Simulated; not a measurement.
**A computed series for SnSe2: response to strain**

Base system: SnSe2 in the CdI2 type structure (space group P-3m1, No. 164; a = 3.840 Å, c = 6.006 Å; layered, stacked along the Cartesian z axis). Axes: x lies along a and z along c of the hexagonal cell.

Strains are applied to the cell and any free atomic positions relax; under biaxial strain the out-of-plane vector relaxes too.

All numbers come from DFT with PBE-D3(BJ), PAW potentials and a 420 eV plane-wave cutoff, no spin-orbit coupling.

Task: Only one of these has no band gap. Which?
(A) isotropic strain −1.14 %
(B) isotropic strain −5.42 %
(C) biaxial strain −3.68 %, plane normal [001], relaxed out of plane
(D) strain tensor (xx, yy, zz, yz, xz, xy) = (−1.26, +0.32, −0.53, −0.62, +2.38, −0.91) %
(E) uniaxial strain ε_yy = +3.63 %

Result: B, isotropic strain −5.42 %. Computed: biaxial strain −3.68 %, plane normal [001], relaxed out of plane: 0.36 eV; uniaxial strain ε_yy = +3.63 %: 0.29 eV; strain tensor (xx, yy, zz, yz, xz, xy) = (−1.26, +0.32, −0.53, −0.62, +2.38, −0.91) %: 0.22 eV; isotropic strain −5.42 %: zero; isotropic strain −1.14 %: 0.29 eV

A case with no gap was solved on a k-mesh chosen for an insulator, which is coarse for it. Whether these cells are dynamically stable was not tested. All final runs are without spin polarisation. A zero or small gap of SnSe2 under uniaxial strain ε_yy = +3.63 %, SnSe2 under strain tensor (xx, yy, zz, yz, xz, xy) = (−1.26, +0.32, −0.53, −0.62, +2.38, −0.91) %, SnSe2 under isotropic strain −5.42 % and SnSe2 under isotropic strain −1.14 % can be the functional's error rather than a property of the material.
